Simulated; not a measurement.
Here is the system:

End structure of the (100) surface of beta Ga2O3 in its 1x1 cell (cut with top plane Ga, bottom plane Ga), relaxed from an ideal cut (the real face may reconstruct), outermost plane spacing 1.04 Å in the ideal cut (one of several cuts of this face), with 0.667 Ga a cell over the bulk's ratio (in the relaxation 2 Ga–Ga bonds formed):

```xyz
24
Lattice="3.0834 0.0000 0.0000 0.0000 5.8773 0.0000 0.0000 0.0000 30.5000" Properties=species:S:1:pos:R:3 pbc="T T T"
Ga     1.5417     0.7726     8.4064
O      0.0000     5.7875     9.1003
O      0.0000     2.8254     9.1660
Ga     1.5417     3.0181    10.1990
Ga     0.0000     0.1017    11.1234
O      1.5417     1.3061    11.0680
O      1.5417     4.5548    11.2953
O      0.0000     5.7619    13.1413
O      0.0000     3.1020    13.2753
Ga     1.5417     4.3160    13.3191
Ga     0.0000     1.4745    14.1747
O      1.5417     1.4266    15.2134
O      1.5417     4.4705    15.2866
Ga     0.0000     4.4226    16.3253
Ga     1.5417     1.5812    17.1809
O      0.0000     2.7952    17.2247
O      0.0000     0.1353    17.3587
O      1.5417     1.3423    19.2047
O      1.5417     4.5910    19.4319
Ga     0.0000     5.7954    19.3766
Ga     1.5417     2.8790    20.3010
O      0.0000     3.0717    21.3340
O      0.0000     0.1097    21.3997
Ga     1.5417    -0.7528    22.0936
```

Set-up: 24 atoms, Ga10O14, 14.3 Å thick at the start; mesh 8x5x1; 0.025 eV smearing; dipole correction on; all atoms relaxed; start symmetry kept, larger cells not searched; no spin (no spin-polarised run to compare, though such a face may carry moments), no spin-orbit, no U. The slab shows no gap on its mesh.

### Question
Predict the ionisation potential (bulk valence edge below the top vacuum level) from PBE.

### Answer
6.46 eV

### Question
What work function of the top face does PBE give?

### Answer
4.83 eV
